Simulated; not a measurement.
We look at the formation energy of V_Al in Al (fcc, Fm-3m). Reaction: 31 Al (fcc) → cell A.

A: a supercell of 32 sites of Al (fcc, Fm-3m) with one empty Al site amid 12 Al; spin state with PBE: run without spin.

Method: PAW, neutral cells at 0 K with nuclei at rest, on structures from PBE. The program runs with its PAW set soft_1. Other levels take these structures. The lattices are those relaxed with PBE, so at other levels the solids can be strained, which adds to the spread. Larger cells are relaxed from a start prepared with the learned potential CHGNet, on a coarser mesh till forces fall under 0.03 eV/Å, which some starts already meet. A dispersion term (D3(BJ), or D4 for r2SCAN) was computed beside these levels and is taken off wherever the name lacks it. Space groups of crystals are read within 0.01 Å. Mesh and cell size may move defect energies by 0.1 eV or more. Cell A has symmetry Pm-3m within 0.02 Å and got no random move, so less symmetric positions, which may lie lower, weren't tried.

Measured vacancy formation enthalpy: 0.66 eV (as tabulated in arXiv:2112.11585). It comes from high temperatures and an isolated vacancy, so it sets the scale and ranks no level.

What do the levels (PBE, LDA, PBEsol, RPBE, r2SCAN) give beside the measured value?


```csv
Level,computed (eV),computed less measured
PBE,0.59,-0.07
LDA,0.73,0.07
PBEsol,0.74,0.08
RPBE,0.54,-0.12
r2SCAN,0.79,0.13
```

The levels shown span 0.25 eV, from RPBE (0.54) to r2SCAN (0.79).
